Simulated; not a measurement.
For HfSi (model structure, started from the NbAs type, I4₁md, No. 109, 4 atoms in the cell), PBE (PAW) gives:

```
Quantity                  Result
------------------  ------------
lattice constant a       3.406 Å
c axis length           13.638 Å
cohesive energy     5.74 eV/atom
```

**Question.** What does r²SCAN+rVV10 (plane waves, PAW) give for the same quantities?

**Answer.** 
- lattice constant a: 3.401 Å (decreases by 0.1 %)
- lattice parameter c: 13.481 Å (falls by 1.2 %)
- cohesive energy: 6.01 eV/atom (rises by 0.27 eV/atom)

Changes are worked out from the printed values.

Unless a cell is named, each level is at its own relaxed cell (PBE 19.77, r²SCAN+rVV10 19.49 Å³/atom).

Levels without +SOC leave out spin–orbit coupling, which shifts energies and cells of such heavy elements.

The program's density-functional and Hartree–Fock values are scalar-relativistic unless marked +SOC, with PAW data made under PBE.

A model structure was made by putting elements into a prototype or built by hand; it is no filed structure, need not be a known phase, and can be a saddle point held by its symmetry.
